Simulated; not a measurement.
Al on the (111) surface of silicon (2x2 Si adatom at T4; a constructed slab, bottom: 4 H on 4 bottom sites), one in a cell of 52 Å², energies for each. Energies are against an atom of fcc Al, without zero-point or thermal terms; each row is named by its start (#2, #3: further inequivalent places of a kind).

The numbers are results of PBE (plane waves to 420 eV, PAW), not measurements.

Model: 38-atom slab, 12.9 Å thick at the start with caps and adatoms under the adsorbate (thin: gaps and levels are the slab's own), 3x3x1 mesh, Fermi-Dirac 0.01 eV, dipole correction, 20 atoms held, the rest relaxed; each run with such symmetry as its start has; spin-polarised, no spin-orbit, no U, no dispersion correction.

A negative adsorption energy means that the adsorbate is more stable on the surface than in its reference. Starts that drift may end in the same place. Heights count from the host atoms within 0.3 Å of the top one. Moments of ungapped slabs depend on the mesh.

```csv
starting site,E_ads (eV),height (Å),nearest host atom (Å),bonded to,change of the vacuum step (eV),lateral drift (Å),moment (μB)
top Si,1.79,2.51,Si 2.51,Si,-1.01,0.0,1.0
top Si #2,1.31,1.31,Si 2.58,Si,-0.38,0.0,1.0
over Si at depth 1.3 Å,1.24,1.24,Si 2.61,2 Si,-0.11,0.1,0.8
bridge Si-Si (span 4.5 Å) (the adsorbate broke or entered a bond of the host),0.68,-0.01,Si 2.41,2 Si,-0.42,0.7,1.0
```
